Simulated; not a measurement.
Structures of equal composition on the (110) surface of bcc W: one row in 2 of the top plane missing; a cell of two sites (a+b, b-a), one W site of the top plane empty. The slabs share one bottom face, and each structure is named by its start. These are constructed structures in small cells; real faces may alloy, dewet or reconstruct in larger ones, and not all known structures of the face are among them. Slabs of about 11 Å, Fermi-Dirac smearing of 0.1 eV. Bottom of the slabs: a bare face, its two planes held. Relaxed from the named starts with such symmetry as they have, on meshes of like density; energies extrapolated to zero smearing; spin only where a row says so; no spin-orbit coupling, no U. Brackets mark spin-polarised runs, whose order is one that fits the cell. The cells differ, so small differences also carry the error of unlike k-meshes.

Computed with PBE (plane waves to 420 eV, PAW).

Order them by energy per 1x1 cell (lowest first) at the level PBE.

one row in 2 of the top plane missing (0.00 eV), a cell of two sites (a+b, b-a), one W site of the top plane empty (0.25 eV)
